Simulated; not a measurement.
# (GaN)5/(ZnO)1 wurtzite (10-10) superlattice on GaN

A (10-10) superlattice of 5 layers of GaN and 1 of ZnO (both in the wurtzite type), in-plane lattice that of GaN; the cell holds Ga10N10Zn2O2.

All values below come from PBE (plane waves to 420 eV, PAW). Scalar-relativistic, without spin–orbit coupling; PBE gaps are too small against experiment. Its k-point mesh 7×5×2, Fermi–Dirac width 0.01 eV.

| Property | Result |
|---|---|
| period | 16.82 Å |
| in-plane lattice vector | 3.218 Å |
| strain of bulk ZnO held on this lattice, in plane and along the normal | -1.87 and -0.95 %, then +1.53 % |
| PBE gap of the superlattice over the mesh and listed points off it | 1.44 eV |

```yaml
crystal:
  lattice:
    - [3.21813, 0.00000, 0.00000]
    - [0.00000, 5.24372, 0.00000]
    - [0.00000, 0.00000, 16.81877]
  atoms:
    - { symbol: Ga, position: [0.00000, 0.00446, 0.00236] }
    - { symbol: N, position: [0.00000, 0.37410, 0.00146] }
    - { symbol: Ga, position: [0.50000, 0.49692, 0.05501] }
    - { symbol: N, position: [0.50000, 0.87365, 0.05460] }
    - { symbol: Ga, position: [0.50000, 0.99797, 0.16582] }
    - { symbol: N, position: [0.50000, 0.37428, 0.16619] }
    - { symbol: Ga, position: [0.00000, 0.49701, 0.22110] }
    - { symbol: N, position: [0.00000, 0.87398, 0.22071] }
    - { symbol: Ga, position: [0.00000, 0.99742, 0.33134] }
    - { symbol: N, position: [0.00000, 0.37407, 0.33172] }
    - { symbol: Ga, position: [0.50000, 0.49742, 0.38681] }
    - { symbol: N, position: [0.50000, 0.87407, 0.38643] }
    - { symbol: Ga, position: [0.50000, 0.99701, 0.49705] }
    - { symbol: N, position: [0.50000, 0.37398, 0.49743] }
    - { symbol: Ga, position: [0.00000, 0.49797, 0.55233] }
    - { symbol: N, position: [0.00000, 0.87428, 0.55195] }
    - { symbol: Ga, position: [0.00000, 0.99692, 0.66313] }
    - { symbol: N, position: [0.00000, 0.37365, 0.66354] }
    - { symbol: Ga, position: [0.50000, 0.50446, 0.71578] }
    - { symbol: N, position: [0.50000, 0.87410, 0.71668] }
    - { symbol: Zn, position: [0.50000, 0.00001, 0.82732] }
    - { symbol: O, position: [0.50000, 0.39213, 0.82538] }
    - { symbol: Zn, position: [0.00000, 0.50001, 0.89082] }
    - { symbol: O, position: [0.00000, 0.89213, 0.89277] }
```
